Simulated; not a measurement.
Functionals compared on OH on the 1x1 (10-10) surface of wurtzite ZnO (cut with top plane O + Zn), one in a 2x1 cell, started at the site 'hollow O-O-Zn-Zn-Zn', in the program (plane waves, PAW). The structure was relaxed with PBE; the other rows are single points on it, each with its references at the same level. Cutoff 420 eV (500 eV for r2SCAN). The points keep PBE's geometry, so the relaxation of a polaron and the settling of charge on one site are left out.

Set-up: 34 atoms, 9.4 Å thick at the start under the adsorbate (thin: gaps and levels are the slab's own); mesh 3x4x1; 0.01 eV smearing; dipole correction on; 16 atoms held, the rest relaxed; no symmetry held; spin-polarised, ending with about 0.7 μB a cell, a value that depends on the mesh; orders that need a larger cell were not tried, no spin-orbit, no U, no dispersion correction. The slab shows no gap on its mesh. At the end it is bonded to 2 Zn. In PBE it is, or lies within 0.03 eV of, the lowest of the starts that converged. These notes are the PBE run's. r2SCAN: The program's check for a lower electronic state was not made. Adsorption energies are against H2O(g) − ½ H2(g). A negative adsorption energy means that the adsorbate is more stable on the surface than in its reference.

| functional | adsorption energy (eV) | work function of the top face (eV) | rough cost of the single point |
|---|---|---|---|
| PBE | 1.38 | 5.97 | – |
| RPBE | 1.45 | 5.84 | roughly 5 core-minutes |
| r2SCAN | 1.35 | 6.15 | around 16 core-minutes (rough) |

The program is a first-principles code.
